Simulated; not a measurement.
A computed series for MoS2: response to strain and stress

The parent structure is a hypothetical three-layer stacking of MoS₂ (space group P-6m2, No. 187), not the natural 2H or 3R form: at one of its three interfaces, sulfur atoms sit directly atop each other.

```
CELL_PARAMETERS angstrom
      3.17243     0.00000     0.00000
     -1.58622     2.74741     0.00000
      0.00000     0.00000    19.24011
ATOMIC_POSITIONS crystal
  Mo 0.33333 0.66667 0.00000
  Mo 0.66667 0.33333 0.67679
  Mo 0.66667 0.33333 0.32321
  S  0.66667 0.33333 0.08086
  S  0.66667 0.33333 0.91914
  S  0.33333 0.66667 0.75767
  S  0.33333 0.66667 0.24233
  S  0.33333 0.66667 0.40407
  S  0.33333 0.66667 0.59593
```

Cartesian axes are those of the cell as printed.

Atoms relax in every strained cell; under biaxial strain the out-of-plane vector relaxes, under stress the whole cell.

Method: Kohn–Sham DFT with the r2SCAN+rVV10 functional, run with PAW and 500 eV plane waves, spin-orbit coupling left out.

Notes on the quantities. electron mass: principal values.

```csv
case,electron mass,out-of-plane strain
base,"0.61, 0.64, 0.85 mₑ",–
"biaxial strain −2.42 %, plane normal [001]","0.55, 0.55, 0.72 mₑ",+0.96 %
"biaxial strain −0.57 %, plane normal [001]",…,…
"biaxial strain +3.47 %, plane normal [001]",–,-1.22 %
3 GPa uniaxial compression along x,"0.58, 0.63, 0.84 mₑ",–
```

**Question.** Some entries are withheld; estimate them.

**Answer.** 
- biaxial strain −0.57 %, plane normal [001], electron mass: 0.60, 0.61, 0.82 mₑ
- biaxial strain −0.57 %, plane normal [001], out-of-plane strain: +0.23 %

Masses are band curvatures over ±0.01 Å⁻¹ around the edge. Only the symmetry that the load breaks is released, and stability is untested.
